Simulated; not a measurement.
A structure of B0.25Al0.75N (wurtzite type, (10-10) cell of 16 atoms) strained to AlN (held in plane at the lattice of AlN; the alloy is one fixed pattern in a 16-atom cell, repeated, and so ordered) off equilibrium:

```
CELL_PARAMETERS angstrom
      6.26046     0.00000     0.00000
      0.00000     5.01815     0.00000
      0.00000     0.00000     5.01435
ATOMIC_POSITIONS crystal
  Al 0.00000 0.00000 0.00000
  Al 0.50000 0.00000 0.00000
  N  0.00000 0.37600 0.00000
  N  0.50000 0.37600 0.00000
  Al 0.25000 0.50000 0.16667
  Al 0.75000 0.50000 0.16667
  N  0.25000 0.87600 0.16667
  N  0.75000 0.87600 0.16667
  Al 0.25000 0.00000 0.50000
  B  0.75000 0.00000 0.50000
  N  0.25000 0.37600 0.50000
  N  0.75000 0.37600 0.50000
  B  0.00000 0.50000 0.66667
  Al 0.50000 0.50000 0.66667
  N  0.00000 0.87600 0.66667
  N  0.50000 0.87600 0.66667
```

Calculation: PBE (plane waves to 420 eV, PAW). No spin–orbit coupling. Its k-point mesh 5×6×6, Fermi–Dirac width 0.01 eV.

Problem. What forces act on the atoms (eV/Å, in the order given), and what is the pressure?

Solution. 
```tsv
atom	Fx	Fy	Fz
Al1	-0.305	0.255	1.226
Al2	0.283	0.491	1.312
N3	0.045	1.361	-3.215
N4	-0.040	-0.194	1.376
Al5	-0.283	0.491	-1.312
Al6	0.305	0.255	-1.226
N7	0.040	-0.194	-1.376
N8	-0.045	1.361	3.215
Al9	-0.180	0.243	0.753
B10	0.166	-0.378	-0.743
N11	-2.485	0.603	2.452
N12	2.635	-2.381	2.539
B13	-0.166	-0.378	0.743
Al14	0.180	0.243	-0.753
N15	-2.635	-2.381	-2.539
N16	2.485	0.603	-2.452
```

Pressure: -2.70 GPa.
